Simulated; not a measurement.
Base system: TeO₂ (space group P2_12_12_1, No. 19; a = 4.293 Å, b = 4.942 Å, c = 8.564 Å).

Calculations: Kohn–Sham DFT with the PBEsol functional, run with PAW and 420 eV plane waves, no SOC.

One change was made to it. Results:

The shortest interatomic distance decreases by 0.005 Å (1.870 Å → 1.865 Å); the density goes up by 0.60 g/cm³ (5.84 g/cm³ → 6.43 g/cm³); the band gap stays essentially unchanged (2.95 eV against 2.94 eV) (an upper bound: an edge found on the path is not a true extremum).

Task: Which of these changes matches the shifts?
(A) P = 5 GPa
(B) P = 3 GPa
(C) P = 7.5 GPa
(D) P = −1 GPa
(E) P = 1.5 GPa

Result: B, P = 3 GPa. For comparison, the shortest interatomic distance in the other runs: P = 1.5 GPa gives 1.869 Å; P = 7.5 GPa gives 1.862 Å; P = 5 GPa gives 1.861 Å; P = −1 GPa gives 1.870 Å.

With Te present, leaving out spin-orbit coupling can shift gaps and masses markedly. Relaxations can't break the symmetry they start with, and stability was not tested. Along this pressure series the symmetry rises from P2_12_12_1 to Pnma between P = 3 GPa and P = 5 GPa, with no clear jump in volume; the cells at 5 and 7.5 GPa are the Pnma form.
